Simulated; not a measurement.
## AlN (R3m): band-edge transport data

Consider the following.

```yaml
crystal:
  lattice:
    - [-0.03937, 2.19279, 2.19279]
    - [2.19279, -0.03937, 2.19279]
    - [2.19279, 2.19279, -0.03937]
  atoms:
    - { symbol: Al, position: [0.99880, 0.99880, 0.99880] }
    - { symbol: N, position: [0.25120, 0.25120, 0.25120] }
```

All values below come from PBE with spin-orbit coupling, rigid bands (plane waves, PAW). Condition of this run: biaxial stress in (111) of -9 GPa (compression positive) (the target of the relaxation). Cell: cell and atoms relaxed with PBEsol, then loaded as said.

```
Quantity                                                                                                                                                      Result
---------------------------------------------------------------------------------------------------------------------------------------  ---------------------------
band gap                                                                                                                                                     3.15 eV
electron conductivity mass (300 K, dilute)                                                                                                                   0.38 mₑ
hole conductivity mass (300 K, dilute)                                                                                                                       1.10 mₑ
effective density of states N_c (300 K)                                                                                                                  1.8e19 cm⁻³
effective density of states N_v (300 K)                                                                                                                  8.1e19 cm⁻³
density-of-states mass, electrons                                                                                                                            0.81 mₑ
density-of-states mass, holes                                                                                                                                 2.2 mₑ
Seebeck coefficient, n-type 1e19 cm⁻³, 300 K                                                                                                               -271 μV/K
best n-type power factor at 300 K for τ = 10 fs (best axis; densities from 1e16 to 1e21 cm⁻³ tried, whether or not they can be reached)  7.8 μW/(cm·K²) at 1e20 cm⁻³
Seebeck coefficient, p-type 1e19 cm⁻³, 300 K                                                                                                                428 μV/K
```

Rigid bands; masses and Seebeck coefficients take one relaxation time τ for all states and one kind of carrier; polarons and phonon drag are left out. The conductivity masses come from the conductivity averaged over directions; under this load holes are much lighter along [111] than across it. Geometry: cell and atoms relaxed with PBEsol.

This is zinc-blende AlN (space group No. 216 without load), which the stress in (111) lowers to R3m; R3m is not a separate polymorph. The form stable at room temperature and pressure is wurtzite (No. 186).
